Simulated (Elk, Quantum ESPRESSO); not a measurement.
TbCo3B2 (P6/mmm, 6 atoms in the cell) computed with different codes at matched settings

Self-consistent single point, at a second geometry (lattice scaled by 0.98). First geometry:

```
TbCo3B2
1.0
    4.95026     0.00000     0.00000
   -2.47513     4.28705     0.00000
    0.00000     0.00000     2.87829
Tb Co B
1 3 2
Direct
  0.00000   0.00000   0.00000
  0.50000   0.00000   0.50000
  0.50000   0.50000   0.50000
  0.00000   0.50000   0.50000
  0.33333   0.66667   0.00000
  0.66667   0.33333   0.00000
```
Moments meant for the start (each program seeds them in its own way; μB, in the order of the atoms Tb Co Co Co B B): 6.0 3.0 3.0 3.0 0.0 0.0.

Shared settings, as Quantum ESPRESSO writes them: occupations = smearing; smearing = fermi-dirac; degauss = 0.0073499 Ry; nspin = 2; K_POINTS = automatic 6 6 9 0 0 0. Potentials and cutoffs stand in the table.

```
code                                                                                                          model  size of the net moment (μB/atom)      cutoff
----------------  -------------------------------------------------------------------------------------------------  --------------------------------  ----------
Quantum ESPRESSO                                               PBEsol, SSSP 1.1.2 efficiency (PBE) pseudopotentials                              1.05       50 Ry
Elk               PBEsol, all-electron FP-LAPW, Elk's shipped species files, APW+lo basis with extra local orbitals                              1.04  rgkmax 7.5
```

On Quantum ESPRESSO's run: spin-orbit coupling is off. Tb and Co were started parallel and ended parallel, with about 6.0 μB on Tb and 0.1 μB on each Co; an antiparallel order of Tb and Co was not tried. With U or open f shells several self-consistent states can exist. The f electrons are in the valence without U or exact exchange, which can misplace them near the Fermi level. Spin-orbit terms, which matter for f shells, are left out.

The spread over the programs that give each value: size of the net moment within 0.01 μB/atom.

Elk treats all electrons, but the usual bases taken here (sphere radii, linearisation, local orbitals, empty states) were not tested for convergence, so the values are no reference for the others.

The starting cell comes from a database of computed structures (which also holds hypothetical and non-ambient phases and stackings), without a prior relaxation at this level. Its lattice was rescaled by a random factor within 2.5 % of one. For this run, on top of that: lattice scaled by 0.98.

Left out of this page: unnamed code (with a known weakness of the program).
